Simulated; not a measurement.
Take ZnSe in the zinc blende structure (space group F-43m, No. 216; a = 5.7330 Å) as the base. Axes: x, y, z lie along the cube axes.

The values are results of Kohn–Sham DFT with the PBE functional, run with PAW and 420 eV plane waves, without spin-orbit coupling, not measurements.

For the base:

* **Valence-band top at Γ**: 0.00, 0.00, 0.00 eV
* **Electron mass**: 0.090 mₑ (at Γ)
* **Band gap**: 1.15 eV

The change: a pure shear with ε_xy = ε_yx = 0.0029; the atoms relax in the strained cell.

### Question
Predict the new valence-band top at Γ, stress, electron mass and band gap.

### Answer
The valence-band top at Γ (three highest levels, from the VBM) goes from 0.00, 0.00, 0.00 eV to 0.00, -0.02, -0.03 eV; the stress (xx, yy, zz, yz, xz, xy; compression positive) comes out as (0.00, 0.00, 0.00, 0.00, 0.00, -0.22) GPa; the electron mass is still 0.090 mₑ (at Γ); the band gap shrinks by 0.016 eV, from 1.15 eV to 1.14 eV.

Masses are band curvatures over ±0.01 Å⁻¹ around the edge. Whether these cells are dynamically stable was not tested.
